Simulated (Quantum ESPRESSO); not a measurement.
**Input and output of a self-consistent single point for Al₂ZnO₄ (Fd-3m, 14 atoms in the cell) (Quantum ESPRESSO)**

Level of theory: PBE, PseudoDojo standard norm-conserving (PBE) pseudopotentials (plane waves; Quantum ESPRESSO 7.5).

The input file:

```fortran
&control
    calculation = 'scf'
    outdir = './tmp'
    pseudo_dir = './'
    tprnfor = .true.
    tstress = .true.
/
&system
    ibrav = 0
    nat = 14
    ntyp = 3
    ecutwfc = 85
    occupations = 'fixed'
    nbnd = 58
/
&electrons
    conv_thr = 1e-10
/
ATOMIC_SPECIES
Al    26.9815  Al.upf
Zn    65.3800  Zn.upf
O     15.9990  O.upf
CELL_PARAMETERS angstrom
   0.0000000000     3.9778780000     3.9778780000
   3.9778780000     0.0000000000     3.9778780000
   3.9778780000     3.9778780000     0.0000000000
ATOMIC_POSITIONS crystal
Al    0.6250000000    0.6250000000    0.6250000000
Al    0.1250000000    0.6250000000    0.6250000000
Al    0.6250000000    0.6250000000    0.1250000000
Al    0.6250000000    0.1250000000    0.6250000000
Zn    0.2500000000    0.2500000000    0.2500000000
Zn    0.0000000000    0.0000000000    0.0000000000
O     0.3892900000    0.8321300000    0.3892900000
O     0.8607100000    0.8607100000    0.8607100000
O     0.8321300000    0.3892900000    0.3892900000
O     0.8607100000    0.8607100000    0.4178700000
O     0.3892900000    0.3892900000    0.8321300000
O     0.4178700000    0.8607100000    0.8607100000
O     0.3892900000    0.3892900000    0.3892900000
O     0.8607100000    0.4178700000    0.8607100000
K_POINTS automatic
4 4 4  0 0 0
```

Output, abridged:

```
     Message from routine setup:
     using ibrav=0 with symmetry is DISCOURAGED, use correct ibrav instead
     G-vector sticks info
     --------------------
     sticks:   dense  smooth     PW     G-vecs:    dense   smooth      PW
     Sum        2653    2653    745                89937    89937   13107

     bravais-lattice index     =            0
     lattice parameter (alat)  =      10.6308  a.u.
     unit-cell volume          =     849.5344 (a.u.)^3
     number of atoms/cell      =           14
     number of atomic types    =            3
     number of electrons       =       100.00
     number of Kohn-Sham states=           58
     kinetic-energy cutoff     =      85.0000  Ry
     charge density cutoff     =     340.0000  Ry
     scf convergence threshold =      1.0E-10
     mixing beta               =       0.7000
     number of iterations used =            8  plain     mixing
     Exchange-correlation= PBE
                           (   1   4   3   4   0   0   0)

     crystal axes: (cart. coord. in units of alat)
               a(1) = (   0.000000   0.707107   0.707107 )
               a(2) = (   0.707107   0.000000   0.707107 )
               a(3) = (   0.707107   0.707107   0.000000 )

     reciprocal axes: (cart. coord. in units 2 pi/alat)
               b(1) = ( -0.707107  0.707107  0.707107 )
               b(2) = (  0.707107 -0.707107  0.707107 )
               b(3) = (  0.707107  0.707107 -0.707107 )

     ./Al.upf
     Pseudo is Norm-conserving + core correction, Zval =  3.0
     Using radial grid of 1876 points,  6 beta functions with:

     ./Zn.upf
     Pseudo is Norm-conserving + core correction, Zval = 20.0
     Using radial grid of 1326 points,  6 beta functions with:

     ./O.upf
     Pseudo is Norm-conserving + core correction, Zval =  6.0
     Using radial grid of  936 points,  5 beta functions with:

     atomic species   valence    mass     pseudopotential
     Al                3.00    26.98150     Al( 1.00)
     Zn               20.00    65.38000     Zn( 1.00)
     O                 6.00    15.99900     O ( 1.00)

     48 Sym. Ops., with inversion, found (24 have fractional translation)

   Cartesian axes

     site n.     atom                  positions (alat units)
         1        Al     tau(   1) = (   0.8838835   0.8838835   0.8838835  )
         2        Al     tau(   2) = (   0.8838835   0.5303301   0.5303301  )
         3        Al     tau(   3) = (   0.5303301   0.5303301   0.8838835  )
         4        Al     tau(   4) = (   0.5303301   0.8838835   0.5303301  )
         5        Zn     tau(   5) = (   0.3535534   0.3535534   0.3535534  )
         6        Zn     tau(   6) = (   0.0000000   0.0000000   0.0000000  )
         7        O      tau(   7) = (   0.8636744   0.5505392   0.8636744  )
         8        O      tau(   8) = (   1.2172278   1.2172278   1.2172278  )
         9        O      tau(   9) = (   0.5505392   0.8636744   0.8636744  )
        10        O      tau(  10) = (   0.9040926   0.9040926   1.2172278  )
        11        O      tau(  11) = (   0.8636744   0.8636744   0.5505392  )
        12        O      tau(  12) = (   1.2172278   0.9040926   0.9040926  )
        13        O      tau(  13) = (   0.5505392   0.5505392   0.5505392  )
        14        O      tau(  14) = (   0.9040926   1.2172278   0.9040926  )

     number of k points=     8
                       cart. coord. in units 2pi/alat
        k(    1) = (   0.0000000   0.0000000   0.0000000), wk =   0.0312500
        k(    2) = (   0.1767767   0.1767767  -0.1767767), wk =   0.2500000
        k(    3) = (  -0.3535534  -0.3535534   0.3535534), wk =   0.1250000
        k(    4) = (   0.3535534   0.0000000   0.0000000), wk =   0.1875000
        k(    5) = (  -0.1767767  -0.5303301   0.5303301), wk =   0.7500000
        k(    6) = (   0.0000000  -0.3535534   0.3535534), wk =   0.3750000
        k(    7) = (  -0.7071068   0.0000000   0.0000000), wk =   0.0937500
        k(    8) = (  -0.7071068   0.3535534   0.0000000), wk =   0.1875000

     Dense  grid:    89937 G-vectors     FFT dimensions: (  64,  64,  64)

     Initial potential from superposition of free atoms

     starting charge      99.9899, renormalised to     100.0000

     Self-consistent Calculation

     iteration #  1     ecut=    85.00 Ry     beta= 0.70
     Davidson diagonalization with overlap
     ethr =  1.00E-02,  avg # of iterations =  5.1

     total energy              =   -1119.36198765 Ry
     estimated scf accuracy    <       3.12425779 Ry

     iteration #  2     ecut=    85.00 Ry     beta= 0.70
     Davidson diagonalization with overlap
     ethr =  3.12E-03,  avg # of iterations =  3.9

     total energy              =   -1120.27374110 Ry
     estimated scf accuracy    <       2.16013033 Ry

     iteration #  3     ecut=    85.00 Ry     beta= 0.70
     Davidson diagonalization with overlap
     ethr =  2.16E-03,  avg # of iterations =  2.0

     total energy              =   -1120.68137920 Ry
     estimated scf accuracy    <       0.02165482 Ry

   [... 6 blocks of this kind left out ...]

     iteration # 10     ecut=    85.00 Ry     beta= 0.70
     Davidson diagonalization with overlap
     ethr =  1.07E-11,  avg # of iterations =  5.0

     total energy              =   -1120.69423482 Ry
     estimated scf accuracy    <          4.3E-09 Ry

     iteration # 11     ecut=    85.00 Ry     beta= 0.70
     Davidson diagonalization with overlap
     ethr =  4.25E-12,  avg # of iterations =  2.0

     End of self-consistent calculation

          k = 0.0000 0.0000 0.0000 ( 11191 PWs)   bands (ev):

  -113.6158-113.6158 -67.8148 -67.8148 -67.8148 -67.8146 -67.8146 -67.8146
   -10.2836  -8.6682  -8.0227  -8.0227  -8.0227  -7.6258  -7.6258  -7.6258
     2.1444   2.7250   2.7250   2.7250   2.9231   3.1094   3.1094   4.6069
     4.6069   4.6069   4.6090   4.6090   4.6090   5.0934   5.0934   5.9060
     5.9060   6.6661   6.6661   6.6661   7.0211   7.0211   7.0211   7.6887
     7.6887   8.0223   8.0223   8.0223   8.6129   8.6129   8.6129   9.1379
     9.1379   9.1379  13.6514  16.9477  17.2815  17.2815  17.2815  17.9671
    17.9671  17.9671

          k = 0.1768 0.1768-0.1768 ( 11260 PWs)   bands (ev):

  -113.6158-113.6158 -67.8149 -67.8149 -67.8148 -67.8146 -67.8146 -67.8146
   -10.1015  -8.8382  -8.1684  -7.9763  -7.9763  -7.6905  -7.6905  -7.6028
     2.4541   2.8896   2.9105   2.9105   3.1903   3.4088   3.4088   4.5494
     4.5494   4.6572   4.6572   4.6694   4.9470   5.0515   5.0515   5.8185
     5.8185   6.2026   6.3954   6.3954   6.8123   6.8123   7.1360   7.6105
     7.6105   7.8821   7.9121   7.9121   7.9512   8.1564   8.5971   8.5971
     9.0462   9.0462  14.5457  16.6131  17.7293  17.7293  17.7835  18.5072
    18.8426  18.8426

   [... 6 blocks of this kind left out ...]

     highest occupied, lowest unoccupied level (ev):     9.1379   13.6514

!    total energy              =   -1120.69423482 Ry
     estimated scf accuracy    <          2.8E-11 Ry

     The total energy is the sum of the following terms:
     one-electron contribution =    -738.99505240 Ry
     hartree contribution      =     426.55660675 Ry
     xc contribution           =    -167.68286881 Ry
     ewald contribution        =    -640.57292036 Ry

     convergence has been achieved in  11 iterations

     Forces acting on atoms (cartesian axes, Ry/au):

     atom    1 type  1   force =     0.00000000    0.00000000   -0.00000000
     atom    2 type  1   force =     0.00000000   -0.00000000   -0.00000000
     atom    3 type  1   force =    -0.00000000   -0.00000000    0.00000000
     atom    4 type  1   force =    -0.00000000   -0.00000000    0.00000000
     atom    5 type  2   force =     0.00000000   -0.00000000    0.00000000
     atom    6 type  2   force =    -0.00000000    0.00000000   -0.00000000
     atom    7 type  3   force =     0.00767315   -0.00767315    0.00767315
     atom    8 type  3   force =     0.00767315    0.00767315    0.00767315
     atom    9 type  3   force =    -0.00767315    0.00767315    0.00767315
     atom   10 type  3   force =    -0.00767315   -0.00767315    0.00767315
     atom   11 type  3   force =     0.00767315    0.00767315   -0.00767315
     atom   12 type  3   force =     0.00767315   -0.00767315   -0.00767315
     atom   13 type  3   force =    -0.00767315   -0.00767315   -0.00767315
     atom   14 type  3   force =    -0.00767315    0.00767315   -0.00767315

     Total force =     0.037591     Total SCF correction =     0.000004

          total   stress  (Ry/bohr**3)                   (kbar)     P=      171.94
   0.00116884   0.00000000   0.00000000          171.94        0.00        0.00
   0.00000000   0.00116884   0.00000000            0.00      171.94        0.00
   0.00000000   0.00000000   0.00116884            0.00        0.00      171.94

   JOB DONE.
```

The run converged in 11 iterations.

The starting cell comes from a database of computed structures (which also holds hypothetical and non-ambient phases and stackings), without a prior relaxation at this level. Its lattice was rescaled by a random factor within 2.5 % of one. With a pressure of about 17 GPa the cell is away from its equilibrium volume at this level.

Cost on one core of a shared machine: roughly 70 s.
